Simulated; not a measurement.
System: antifluorite Na2O. Method: PBEsol (PAW).

Run with plane-wave cutoff 520 eV, 10×10×10 k mesh, Fermi–Dirac smearing 0.01 eV, scalar-relativistic PAW data made under PBE.

Equation-of-state points:

```json
[
 {"V (Å³/atom)": "13.192", "E − E_lowest (meV/atom)": "8.54", "P (GPa)": "3.43"},
 {"V (Å³/atom)": "13.473", "E − E_lowest (meV/atom)": "3.66", "P (GPa)": "2.16"},
 {"V (Å³/atom)": "13.754", "E − E_lowest (meV/atom)": "0.88", "P (GPa)": "1.03"},
 {"V (Å³/atom)": "14.034", "E − E_lowest (meV/atom)": "0.00", "P (GPa)": "0.00"},
 {"V (Å³/atom)": "14.315", "E − E_lowest (meV/atom)": "0.82", "P (GPa)": "-0.92"},
 {"V (Å³/atom)": "14.596", "E − E_lowest (meV/atom)": "3.16", "P (GPa)": "-1.74"},
 {"V (Å³/atom)": "14.876", "E − E_lowest (meV/atom)": "6.88", "P (GPa)": "-2.49"}
]
```

**Question.** Fit the third-order Birch–Murnaghan equation and give B0 and B′.

**Answer.** V0 = 14.035 Å³/atom, B0 = 48.5 GPa, B′ = 4.3 (fit to the energies at full precision).

Measured, for comparison: equilibrium volume per atom 14.25 Å³/atom (room temperature, not corrected to a static lattice; as tabulated in Shukla et al. (1998), arXiv:cond-mat/9803380). Computed less measured: equilibrium volume per atom -1.5 %. A static lattice is as a rule a little smaller and stiffer than an uncorrected measurement, which can account for part of this in the equilibrium volume per atom.
